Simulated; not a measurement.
Start of a relaxation of (MgO)6/(TiN)8 rock salt (001) superlattice on MgO:

```
CELL_PARAMETERS angstrom
      3.00776     0.00000     0.00000
      0.00000     3.00776     0.00000
      0.00000     0.00000    29.77526
ATOMIC_POSITIONS crystal
  Mg 0.00000 0.00000 0.00000
  O  0.50000 0.50000 0.00000
  Mg 0.50000 0.50000 0.07143
  O  0.00000 0.00000 0.07143
  Mg 0.00000 0.00000 0.14286
  O  0.50000 0.50000 0.14286
  Mg 0.50000 0.50000 0.21429
  O  0.00000 0.00000 0.21429
  Mg 0.00000 0.00000 0.28571
  O  0.50000 0.50000 0.28571
  Mg 0.50000 0.50000 0.35714
  O  0.00000 0.00000 0.35714
  Ti 0.00000 0.00000 0.42857
  N  0.50000 0.50000 0.42857
  Ti 0.50000 0.50000 0.50000
  N  0.00000 0.00000 0.50000
  Ti 0.00000 0.00000 0.57143
  N  0.50000 0.50000 0.57143
  Ti 0.50000 0.50000 0.64286
  N  0.00000 0.00000 0.64286
  Ti 0.00000 0.00000 0.71429
  N  0.50000 0.50000 0.71429
  Ti 0.50000 0.50000 0.78571
  N  0.00000 0.00000 0.78571
  Ti 0.00000 0.00000 0.85714
  N  0.50000 0.50000 0.85714
  Ti 0.50000 0.50000 0.92857
  N  0.00000 0.00000 0.92857
```

The numbers are results of PBE (plane waves to 420 eV, PAW), not measurements. Scalar-relativistic, without spin–orbit coupling; the runs are not spin-polarised. Its k-point mesh 12×12×2, Fermi–Dirac width 0.05 eV.

Held fixed: cell quantities a, b, angles; free forces relaxed under 0.02 eV/Å.

Task: What does it relax into, and how much energy is released?

Result: The energy falls by 0.246 eV, and the end has space group P4/nmm, which the start had and the run cannot lower.

```
CELL_PARAMETERS angstrom
      3.00776     0.00000     0.00000
      0.00000     3.00776     0.00000
      0.00000     0.00000    29.88536
ATOMIC_POSITIONS crystal
  Mg 0.00000 0.00000 0.00053
  O  0.50000 0.50000 0.00067
  Mg 0.50000 0.50000 0.07183
  O  0.00000 0.00000 0.07182
  Mg 0.00000 0.00000 0.14299
  O  0.50000 0.50000 0.14300
  Mg 0.50000 0.50000 0.21416
  O  0.00000 0.00000 0.21415
  Mg 0.00000 0.00000 0.28531
  O  0.50000 0.50000 0.28532
  Mg 0.50000 0.50000 0.35662
  O  0.00000 0.00000 0.35647
  Ti 0.00000 0.00000 0.43279
  N  0.50000 0.50000 0.42898
  Ti 0.50000 0.50000 0.50093
  N  0.00000 0.00000 0.50126
  Ti 0.00000 0.00000 0.57161
  N  0.50000 0.50000 0.57234
  Ti 0.50000 0.50000 0.64374
  N  0.00000 0.00000 0.64262
  Ti 0.00000 0.00000 0.71340
  N  0.50000 0.50000 0.71452
  Ti 0.50000 0.50000 0.78553
  N  0.00000 0.00000 0.78480
  Ti 0.00000 0.00000 0.85621
  N  0.50000 0.50000 0.85588
  Ti 0.50000 0.50000 0.92435
  N  0.00000 0.00000 0.92816
```
